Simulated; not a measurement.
# Parameter sweep on ZrO₂ (Pbca, 24 atoms in the cell)

```yaml
crystal:
  lattice:
    - [5.52120, 0.00000, 0.00000]
    - [0.00000, 9.85822, 0.00000]
    - [0.00000, 0.00000, 5.85540]
  atoms:
    - { symbol: Zr, position: [0.13720, 0.12890, 0.90280] }
    - { symbol: Zr, position: [0.63720, 0.37110, 0.09720] }
    - { symbol: Zr, position: [0.36280, 0.87110, 0.40280] }
    - { symbol: Zr, position: [0.86280, 0.62890, 0.59720] }
    - { symbol: Zr, position: [0.86280, 0.87110, 0.09720] }
    - { symbol: Zr, position: [0.36280, 0.62890, 0.90280] }
    - { symbol: Zr, position: [0.63720, 0.12890, 0.59720] }
    - { symbol: Zr, position: [0.13720, 0.37110, 0.40280] }
    - { symbol: O, position: [0.81650, 0.00950, 0.85090] }
    - { symbol: O, position: [0.31650, 0.49050, 0.14910] }
    - { symbol: O, position: [0.68350, 0.99050, 0.35090] }
    - { symbol: O, position: [0.18350, 0.50950, 0.64910] }
    - { symbol: O, position: [0.18350, 0.99050, 0.14910] }
    - { symbol: O, position: [0.68350, 0.50950, 0.85090] }
    - { symbol: O, position: [0.31650, 0.00950, 0.64910] }
    - { symbol: O, position: [0.81650, 0.49050, 0.35090] }
    - { symbol: O, position: [0.46340, 0.23140, 0.88900] }
    - { symbol: O, position: [0.96340, 0.26860, 0.11100] }
    - { symbol: O, position: [0.03660, 0.76860, 0.38900] }
    - { symbol: O, position: [0.53660, 0.73140, 0.61100] }
    - { symbol: O, position: [0.53660, 0.76860, 0.11100] }
    - { symbol: O, position: [0.03660, 0.73140, 0.88900] }
    - { symbol: O, position: [0.96340, 0.23140, 0.61100] }
    - { symbol: O, position: [0.46340, 0.26860, 0.38900] }
```

Base run A: PBEsol, default PAW files made with PBE run with an electronic-structure code, self-consistent single point.

Its settings: kpoints.mp_grid.grid = 6 3 5; hamiltonian.xc = pbesol; hamiltonian.pseudopotentials = {kind: paw} (the program's default PAW files); scf.occupations.method = methfessel_paxton; scf.occupations.width = 0.0037 Ry.

The starting cell was generated: these elements placed on a structure prototype, without a prior relaxation; it need not be a known phase or ordering of this composition. Its lattice was rescaled by a random factor within 2.5 % of one. The program's pressure includes its estimate of the finite-basis (Pulay) stress.

Absolute energies have different zeros for different potentials, functionals, Hubbard and dispersion terms and are not compared across them.

Run A gave: pressure (GPa) -1.14; largest force (eV/Å) 0.536; gap on the mesh (eV) 3.736.

Runs:
- B: hamiltonian.xc: pbesol → lda [LDA (PW92)]
- C: hamiltonian.xc: pbesol → blyp [BLYP]
- D: hamiltonian.xc: pbesol → r2scan [r2SCAN]; the default plane-wave cutoff rises with it, from 420 eV in the other runs to 500 eV

Problem. What does run C change against A?

Solution. The pressure goes from -1.14 to 9.47 GPa, the largest force goes from 0.536 to 0.550 eV/Å and the gap on the mesh goes from 3.736 to 3.851 eV.

Problem. What does run B change against A?

Solution. The pressure goes from -1.14 to -5.54 GPa, the largest force goes from 0.536 to 0.610 eV/Å and the gap on the mesh goes from 3.736 to 3.693 eV.

Problem. What does run D change against A?

Solution. The pressure goes from -1.14 to 1.37 GPa, the largest force stays at 0.536 eV/Å and the gap on the mesh goes from 3.736 to 4.334 eV.

```json
[
 {"run": "A", "pressure (GPa)": "-1.14", "largest force (eV/Å)": "0.536", "gap on the mesh (eV)": "3.736"},
 {"run": "B", "pressure (GPa)": "-5.54", "largest force (eV/Å)": "0.610", "gap on the mesh (eV)": "3.693"},
 {"run": "C", "pressure (GPa)": "9.47", "largest force (eV/Å)": "0.550", "gap on the mesh (eV)": "3.851"},
 {"run": "D", "pressure (GPa)": "1.37", "largest force (eV/Å)": "0.536", "gap on the mesh (eV)": "4.334"}
]
```

Left out of this page: 2 runs of the series held back from this collection.

Keys are those of the program.
